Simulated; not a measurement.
Zincblende SiC under load (space group Imm2), the program with PBEsol with spin-orbit coupling, rigid bands. Condition of this run: uniaxial stress along [110] of -1 GPa (compression positive) (the target of the relaxation). Band gap 1.22 eV, N_c = 9.78e18 cm⁻³ and N_v = 1.08e20 cm⁻³ at 300 K, conductivity masses along y (a = (0.00, 2.18, 2.18) Å; b = (2.18, 0.00, 2.18) Å; c = (2.18, 2.18, 0.00) Å) of 0.277 mₑ (electrons) and 0.698 mₑ (holes). Take k_BT = 0.02585 eV.

### Question
What thermal injection velocity √(2k_BT/πm) limits a ballistic channel along the direction named?

### Answer
1.02e7 cm/s for electrons and 6.44e6 cm/s for holes, a ratio of √(m_h/m_e) = 1.59, for dilute carriers.

### Question
Find the intrinsic carrier density and the intrinsic Fermi level.

### Answer
n_i = √(N_c N_v) exp(−E_g/2k_BT) = 3.25e19 × exp(−23.60) = 1.8e9 cm⁻³. The level lies (k_BT/2) ln(N_v/N_c) = 31 meV from mid-gap (positive towards the conduction band). Each 0.1 eV added to the gap lowers n_i by a factor of 6.9.

### Question
A film of it is 8 nm thick, with its normal along the direction named. Estimate the confinement energies in an infinite well.

### Answer
ħ²π²/(2m t²) = 0.376 eV·nm²/(m/mₑ × t²) gives 21.2 meV for electrons and 8.42 meV for holes, so the gap would widen to about 1.25 eV. Finite barriers and nonparabolic bands lower this, and with several valleys or bands at the same edge energy the heaviest mass along the normal sets the lowest level, not this average.

Rigid bands with the computed gap, which PBEsol puts well below the measured one, so that the real intrinsic density is lower by orders of magnitude; masses take one relaxation time for all states.
